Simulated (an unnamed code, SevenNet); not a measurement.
# How well does each level of theory give the cohesive energy of fluorite SrF₂?

Reference value: 5.34 ± 0.03 eV/atom (worked out here from tabulated enthalpies at 298 K, copied from a table, unchecked, brought to a static lattice with a Debye model, atoms in their spin–orbit ground levels; inputs from the CRC Handbook).

```
level (code)                   value (eV/atom)  cell (Å³/atom)  error (eV/atom)
-----------------------------  ---------------  --------------  ---------------
SevenNet-l3i5                             4.50           16.78            -0.84
LDA (unnamed code)                              5.96           15.14            +0.62
PBE (unnamed code)                              5.24           16.75            -0.10
PBEsol (unnamed code)                           5.47           15.91            +0.13
r²SCAN (unnamed code)                           5.42           16.18            +0.08
B3LYP (VWN-RPA form) (unnamed code)             5.11           16.70            -0.23
HSE06 (unnamed code)                            5.12           16.35            -0.22
r²SCAN0 (unnamed code)                          5.25           15.99            -0.09
Hartree–Fock (unnamed code)                     4.13           16.92            -1.21
```

Leaving aside SevenNet-l3i5 (doubt noted below): Once the reference is moved by up to 0.20 eV/atom (a margin picked here for doubts on the reference and the settings) and values within 0.03 eV/atom count as equal, the nearest can be r²SCAN (+0.08 eV/atom), r²SCAN0 (-0.09 eV/atom), PBE (-0.10 eV/atom), PBEsol (+0.13 eV/atom), HSE06 (-0.22 eV/atom) or B3LYP (VWN-RPA form) (-0.23 eV/atom). Among them Hartree–Fock (-1.21 eV/atom) misses by most.

Free atoms are spin-polarised, in the lowest state found; at levels without +SOC their spin–orbit coupling is left out.  SevenNet-l3i5: free atoms can lie outside what these potentials were trained on. Each level is taken at its own relaxed cell. Cutoffs and k meshes differ between the levels. The unnamed code's density-functional and Hartree–Fock values are scalar-relativistic unless marked +SOC, with PAW data made under PBE.

Machine-learned potentials (SevenNet-l3i5) are trained on DFT data: a solid inside that data is no test of them.

Differences are worked out from the printed values.

The unnamed code is a first-principles code.
